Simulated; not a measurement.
Base system: a 12-atom supercell of WS2 in the 2H-MoS2 type structure (space group P6_3/mmc, No. 194; layered, stacked along the Cartesian z axis) at its relaxed geometry.

```
WS2
1.0
    4.67221    -2.69750     0.00000
    1.55740     2.69750     0.00000
    0.00000     0.00000    11.77307
W S
4 8
Direct
  0.83333   0.50000   0.25000
  0.33333   0.00000   0.25000
  0.16667   0.50000   0.75000
  0.66667   0.00000   0.75000
  0.83333   0.50000   0.61646
  0.33333   0.00000   0.61646
  0.16667   0.50000   0.11646
  0.66667   0.00000   0.11646
  0.16667   0.50000   0.38354
  0.66667   0.00000   0.38354
  0.83333   0.50000   0.88354
  0.33333   0.00000   0.88354
```

Computed with an electronic-structure code, PBEsol-D3(BJ), PAW, cutoff 420 eV, no spin-orbit coupling.

Base values:

| Quantity | Value |
|---|---|
| Mean distance from the defect site to its nearest host atoms | 2.39 Å |
| Pressure | 0.0 GPa |

It is then changed as follows: one W atom is removed, atoms relaxed at fixed cell, starting from a slightly rattled geometry.

Estimate the effect on the mean distance from the defect site to its nearest host atoms.

The mean distance from the defect site to its nearest host atoms decreases by 0.07 Å (2.39 Å → 2.32 Å).

How does this affect the largest displacement of a host atom from its site in the perfect cell?

The largest displacement of a host atom from its site in the perfect cell comes out as 0.72 Å.

How does this affect the pressure?

The pressure goes from zero to 1.1 GPa.

The magnetic state is the one reached from the starting moments; the real material's order can differ, and small cells can't hold many antiferromagnetic ones. In so small a cell the defect repeats every few ångströms: this is an ordered compound, not a dilute defect. Starting moments died away, wholly or in part, for W vacancy; another magnetic solution may exist. The defect cell is spin-polarised and ends with 0.0 μB.
